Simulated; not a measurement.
Cell of GaS on GaS (facing S atop S, which symmetry holds and which is mostly a maximum against sliding), atoms relaxed in a fixed cell with plain PBE and no dispersion term, which leaves the layers too far apart:

```xyz
8
Lattice="3.5913 0.0000 0.0000 -1.7957 3.1102 0.0000 0.0000 0.0000 30.3800" Properties=species:S:1:pos:R:3 pbc="T T T"
S      1.7957     1.0367     8.1921
Ga     0.0000     2.0735     9.2931
Ga     0.0000     2.0735    11.7630
S      1.7957     1.0367    12.8642
S      1.7957     1.0367    17.5158
Ga     0.0000     2.0735    18.6170
Ga     0.0000     2.0735    21.0869
S      1.7957     1.0367    22.1879
```

These are PBE (plane waves to 420 eV, PAW) values and carry that method's errors. Spin–orbit coupling is left out. Its k-point mesh 9×9×1, Fermi–Dirac width 0.01 eV. A dipole correction is on.

**Question.** Give the plane-averaged electrostatic potential energy of an electron along the normal (the smooth PAW potential), about its mean over the cell, from 5 Å under the lowest atom to 5 Å over the highest.

**Answer.** 
| z (Å) | V (eV) |
|---|---|
| 3.235 | 4.04 |
| 3.376 | 4.04 |
| 3.657 | 4.04 |
| 3.797 | 4.04 |
| 4.079 | 4.04 |
| 4.219 | 4.04 |
| 4.501 | 4.04 |
| 4.641 | 4.03 |
| 4.782 | 4.03 |
| 5.063 | 4.03 |
| 5.204 | 4.03 |
| 5.485 | 4.03 |
| 5.626 | 4.02 |
| 5.907 | 4.00 |
| 6.048 | 3.98 |
| 6.189 | 3.95 |
| 6.470 | 3.84 |
| 6.610 | 3.73 |
| 6.892 | 3.30 |
| 7.032 | 2.90 |
| 7.314 | 1.29 |
| 7.454 | -0.28 |
| 7.595 | -2.36 |
| 7.876 | -6.02 |
| 8.017 | -7.10 |
| 8.298 | -8.55 |
| 8.439 | -9.23 |
| 8.720 | -9.46 |
| 8.861 | -8.66 |
| 9.001 | -7.81 |
| 9.283 | -6.88 |
| 9.423 | -6.45 |
| 9.705 | -5.03 |
| 9.845 | -3.93 |
| 10.127 | -1.17 |
| 10.267 | -0.08 |
| 10.408 | 0.49 |
| 10.689 | 0.37 |
| 10.830 | -0.35 |
| 11.111 | -2.99 |
| 11.252 | -4.28 |
| 11.533 | -6.05 |
| 11.674 | -6.59 |
| 11.814 | -6.99 |
| 12.096 | -8.03 |
| 12.236 | -8.92 |
| 12.518 | -9.60 |
| 12.658 | -9.03 |
| 12.940 | -7.67 |
| 13.080 | -6.83 |
| 13.221 | -5.62 |
| 13.502 | -1.73 |
| 13.643 | 0.24 |
| 13.924 | 2.48 |
| 14.065 | 3.03 |
| 14.346 | 3.61 |
| 14.487 | 3.76 |
| 14.627 | 3.85 |
| 14.909 | 3.95 |
| 15.049 | 3.96 |
| 15.331 | 3.96 |
| 15.471 | 3.95 |
| 15.753 | 3.85 |
| 15.893 | 3.76 |
| 16.034 | 3.61 |
| 16.315 | 3.03 |
| 16.456 | 2.48 |
| 16.737 | 0.24 |
| 16.878 | -1.73 |
| 17.159 | -5.62 |
| 17.300 | -6.83 |
| 17.440 | -7.67 |
| 17.722 | -9.03 |
| 17.862 | -9.60 |
| 18.144 | -8.92 |
| 18.284 | -8.03 |
| 18.566 | -6.99 |
| 18.706 | -6.59 |
| 18.847 | -6.05 |
| 19.128 | -4.28 |
| 19.269 | -2.99 |
| 19.550 | -0.35 |
| 19.691 | 0.37 |
| 19.972 | 0.49 |
| 20.113 | -0.08 |
| 20.253 | -1.17 |
| 20.535 | -3.93 |
| 20.675 | -5.03 |
| 20.957 | -6.45 |
| 21.097 | -6.88 |
| 21.379 | -7.81 |
| 21.519 | -8.66 |
| 21.660 | -9.46 |
| 21.941 | -9.23 |
| 22.082 | -8.55 |
| 22.363 | -7.10 |
| 22.504 | -6.02 |
| 22.785 | -2.36 |
| 22.926 | -0.28 |
| 23.066 | 1.29 |
| 23.348 | 2.90 |
| 23.488 | 3.30 |
| 23.770 | 3.73 |
| 23.910 | 3.84 |
| 24.191 | 3.95 |
| 24.332 | 3.98 |
| 24.473 | 4.00 |
| 24.754 | 4.02 |
| 24.895 | 4.03 |
| 25.176 | 4.03 |
| 25.317 | 4.03 |
| 25.598 | 4.03 |
| 25.739 | 4.03 |
| 25.879 | 4.04 |
| 26.161 | 4.04 |
| 26.301 | 4.04 |
| 26.582 | 4.04 |
| 26.723 | 4.04 |
| 27.004 | 4.04 |
| 27.145 | 4.04 |
